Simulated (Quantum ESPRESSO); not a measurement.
# Worked example: self-consistent single point of LuNi4Sn (F-43m, 6 atoms in the cell) in Quantum ESPRESSO

Method: LDA (PZ), PSlibrary PAW (LDA) pseudopotentials (plane waves; Quantum ESPRESSO).

This input was run:

```fortran
&control
   calculation = 'scf'
   outdir = './tmp'
   pseudo_dir = './'
   verbosity = 'high'
   tprnfor = .true.
   tstress = .true.
/
&system
   ibrav = 0
   nat = 6
   ntyp = 3
   ecutwfc = 55
   ecutrho = 440
   occupations = 'smearing'
   smearing = 'gaussian'
   degauss = 0.0073499
/
&electrons
   conv_thr = 1.0d-9
/
ATOMIC_SPECIES
Lu   174.9668  Lu.pz-spdn-kjpaw_psl.1.0.0.UPF
Ni    58.6934  Ni.pz-n-kjpaw_psl.1.0.0.UPF
Sn   118.7100  Sn.pz-dn-kjpaw_psl.1.0.0.UPF
CELL_PARAMETERS angstrom
   0.000000000     3.512947000     3.512947000
   3.512947000     0.000000000     3.512947000
   3.512947000     3.512947000     0.000000000
ATOMIC_POSITIONS crystal
Lu    0.000000000    0.000000000    0.000000000
Ni    0.624790000    0.624790000    0.624790000
Ni    0.125630000    0.624790000    0.624790000
Ni    0.624790000    0.624790000    0.125630000
Ni    0.624790000    0.125630000    0.624790000
Sn    0.250000000    0.250000000    0.250000000
K_POINTS automatic
4 4 4  0 0 0
```

Output (repeated stretches shortened):

```
     file Lu.pz-spdn-kjpaw_psl.1.0.0.UPF: wavefunction(s)  5S 5P 5D renormalized
     file Ni.pz-n-kjpaw_psl.1.0.0.UPF: wavefunction(s)  4S 3D renormalized
     file Sn.pz-dn-kjpaw_psl.1.0.0.UPF: wavefunction(s)  5S 5P 4D renormalized
     Message from routine setup:
     using ibrav=0 with symmetry is DISCOURAGED, use correct ibrav instead
     G-vector sticks info
     --------------------
     sticks:   dense  smooth     PW     G-vecs:    dense   smooth      PW
     Sum        2677    1345    379                91305    32311    4957

     bravais-lattice index     =            0
     lattice parameter (alat)  =       9.3883  a.u.
     unit-cell volume          =     585.1152 (a.u.)^3
     number of atoms/cell      =            6
     number of atomic types    =            3
     number of electrons       =        65.00
     number of Kohn-Sham states=           40
     kinetic-energy cutoff     =      55.0000  Ry
     charge density cutoff     =     440.0000  Ry
     scf convergence threshold =      1.0E-09
     mixing beta               =       0.7000
     number of iterations used =            8  plain     mixing
     Exchange-correlation= SLA  PZ   NOGX NOGC
                           (   1   1   0   0   0   0   0)

     crystal axes: (cart. coord. in units of alat)
               a(1) = (   0.000000   0.707107   0.707107 )
               a(2) = (   0.707107   0.000000   0.707107 )
               a(3) = (   0.707107   0.707107   0.000000 )

     reciprocal axes: (cart. coord. in units 2 pi/alat)
               b(1) = ( -0.707107  0.707107  0.707107 )
               b(2) = (  0.707107 -0.707107  0.707107 )
               b(3) = (  0.707107  0.707107 -0.707107 )

     ./Lu.pz-spdn-kjpaw_psl.1.0.0.UPF
     Pseudo is Projector augmented-wave + core cor, Zval = 11.0
     Shape of augmentation charge: PSQ
     Using radial grid of 1271 points,  6 beta functions with:
     Q(r) pseudized with 0 coefficients

   [... lines left out ...]
         6        Sn     tau(   6) = (   0.3535534   0.3535534   0.3535534  )

   Crystallographic axes

     site n.     atom                  positions (cryst. coord.)
         1        Lu     tau(   1) = (  0.0000000  0.0000000  0.0000000  )
         2        Ni     tau(   2) = (  0.6247900  0.6247900  0.6247900  )
         3        Ni     tau(   3) = (  0.1256300  0.6247900  0.6247900  )
         4        Ni     tau(   4) = (  0.6247900  0.6247900  0.1256300  )
         5        Ni     tau(   5) = (  0.6247900  0.1256300  0.6247900  )
         6        Sn     tau(   6) = (  0.2500000  0.2500000  0.2500000  )

     number of k points=     8  Gaussian smearing, width (Ry)=  0.0073
                       cart. coord. in units 2pi/alat
        k(    1) = (   0.0000000   0.0000000   0.0000000), wk =   0.0312500
        k(    2) = (   0.1767767   0.1767767  -0.1767767), wk =   0.2500000
        k(    3) = (  -0.3535534  -0.3535534   0.3535534), wk =   0.1250000
   [... 5 lines left out ...]

     Dense  grid:    91305 G-vectors     FFT dimensions: (  64,  64,  64)

     Smooth grid:    32311 G-vectors     FFT dimensions: (  45,  45,  45)

     Initial potential from superposition of free atoms

     starting charge      64.9841, renormalised to      65.0000
     Self-consistent Calculation

     iteration #  1     ecut=    55.00 Ry     beta= 0.70
     Davidson diagonalization with overlap

---- Real-time Memory Report at c_bands before calling an iterative solver
           346 MiB given to the printing process from OS
            89 MiB allocation reported by mallinfo(arena+hblkhd)
------------------
     ethr =  1.00E-02,  avg # of iterations =  2.0

     total energy              =   -1803.37160376 Ry
     estimated scf accuracy    <       1.62030527 Ry

     iteration #  2     ecut=    55.00 Ry     beta= 0.70
     Davidson diagonalization with overlap

---- Real-time Memory Report at c_bands before calling an iterative solver
           378 MiB given to the printing process from OS
           114 MiB allocation reported by mallinfo(arena+hblkhd)
------------------
     ethr =  2.49E-03,  avg # of iterations =  6.0

     total energy              =   -1799.72309963 Ry
     estimated scf accuracy    <      52.97301327 Ry

     iteration #  3     ecut=    55.00 Ry     beta= 0.70
   [... lines left out ...]
------------------
     ethr =  2.49E-03,  avg # of iterations =  4.4

     total energy              =   -1804.53693990 Ry
     estimated scf accuracy    <       0.09675098 Ry

   [... 7 blocks of this kind left out ...]

     iteration # 11     ecut=    55.00 Ry     beta= 0.70
     Davidson diagonalization with overlap

---- Real-time Memory Report at c_bands before calling an iterative solver
           392 MiB given to the printing process from OS
           127 MiB allocation reported by mallinfo(arena+hblkhd)
------------------
     ethr =  3.43E-11,  avg # of iterations =  4.6

     total energy              =   -1804.58923803 Ry
     estimated scf accuracy    <          1.2E-09 Ry

     iteration # 12     ecut=    55.00 Ry     beta= 0.70
     Davidson diagonalization with overlap

---- Real-time Memory Report at c_bands before calling an iterative solver
           392 MiB given to the printing process from OS
           127 MiB allocation reported by mallinfo(arena+hblkhd)
------------------
     ethr =  1.85E-12,  avg # of iterations =  5.2
     End of self-consistent calculation

          k = 0.0000 0.0000 0.0000 (  4015 PWs)   bands (ev):

   -41.8456 -12.6433 -12.6433 -12.6433  -7.7487  -7.7487  -7.7487  -7.7413
    -7.7413   3.4305   9.0267   9.8292   9.8292   9.8292  10.2453  10.2453
    10.2453  11.0161  11.0161  12.4722  12.4722  12.4722  12.6228  12.6228
    12.6228  12.6636  12.6636  12.8513  12.8513  12.8513  12.8575  13.6140
    13.6140  13.6140  14.2984  14.2984  15.0744  17.2210  17.2210  17.2210

     occupation numbers
     1.0000   1.0000   1.0000   1.0000   1.0000   1.0000   1.0000   1.0000
     1.0000   1.0000   1.0000   1.0000   1.0000   1.0000   1.0000   1.0000
     1.0000   1.0000   1.0000   1.0000   1.0000   1.0000   1.0000   1.0000
     1.0000   1.0000   1.0000   1.0000   1.0000   1.0000   1.0000   0.1696
     0.1696   0.1696   0.0000   0.0000   0.0000   0.0000   0.0000   0.0000

          k = 0.1768 0.1768-0.1768 (  4014 PWs)   bands (ev):

   -41.8456 -12.6486 -12.6432 -12.6432  -7.7557  -7.7506  -7.7506  -7.7406
    -7.7406   3.9931   8.1899   9.7384   9.8930   9.8930  10.3583  10.5048
    10.5048  11.1313  11.1313  11.7369  11.8770  11.8770  12.1995  12.2698
    12.2698  12.6015  12.6677  12.6677  12.8813  12.8813  13.4574  13.4574
    13.5102  13.6140  15.1594  15.1594  15.4018  16.8336  16.9821  16.9821

     occupation numbers
     1.0000   1.0000   1.0000   1.0000   1.0000   1.0000   1.0000   1.0000
     1.0000   1.0000   1.0000   1.0000   1.0000   1.0000   1.0000   1.0000
     1.0000   1.0000   1.0000   1.0000   1.0000   1.0000   1.0000   1.0000
     1.0000   1.0000   1.0000   1.0000   1.0000   1.0000   0.8961   0.8961
     0.6961   0.1699   0.0000   0.0000   0.0000   0.0000   0.0000   0.0000

   [... 6 blocks of this kind left out ...]

     the Fermi energy is    13.5465 ev

!    total energy              =   -1804.58923803 Ry
     estimated scf accuracy    <          1.0E-10 Ry
     smearing contrib. (-TS)   =      -0.00241303 Ry
     internal energy E=F+TS    =   -1804.58682500 Ry

     The total energy is F=E-TS. E is the sum of the following terms:
     one-electron contribution =    -101.38485790 Ry
   [... lines left out ...]
     ewald contribution        =    -444.45109532 Ry
     one-center paw contrib.   =   -1121.34696084 Ry
      -> PAW hartree energy AE =     489.74125724 Ry
      -> PAW hartree energy PS =    -487.34917804 Ry
      -> PAW xc energy AE      =   -1389.71515212 Ry
      -> PAW xc energy PS      =     265.97611208 Ry
      -> total E_H with PAW    =     132.37502057 Ry
      -> total E_XC with PAW   =   -1391.12589235 Ry

     convergence has been achieved in  12 iterations

     Forces acting on atoms (cartesian axes, Ry/au):

     atom    1 type  1   force =     0.00000000   -0.00000000    0.00000000
     atom    2 type  2   force =     0.00094856    0.00094856    0.00094856
     atom    3 type  2   force =     0.00094856   -0.00094856   -0.00094856
     atom    4 type  2   force =    -0.00094856   -0.00094856    0.00094856
     atom    5 type  2   force =    -0.00094856    0.00094856   -0.00094856
     atom    6 type  3   force =     0.00000000    0.00000000    0.00000000

     Total force =     0.003286     Total SCF correction =     0.000006

          total   stress  (Ry/bohr**3)                   (kbar)     P=     -139.93
  -0.00095125  -0.00000000   0.00000000         -139.93       -0.00        0.00
  -0.00000000  -0.00095125  -0.00000000           -0.00     -139.93       -0.00
   0.00000000  -0.00000000  -0.00095125            0.00       -0.00     -139.93

   JOB DONE.
```

The run converged in 12 iterations.

The starting cell comes from a database of computed structures (which also holds hypothetical and non-ambient phases and stackings), without a prior relaxation at this level. Its lattice was rescaled by up to half a per cent. Spin polarisation is off. With a pressure of about -14 GPa the cell is away from its equilibrium volume at this level.

Cost on one core of a shared machine: roughly 60 s.
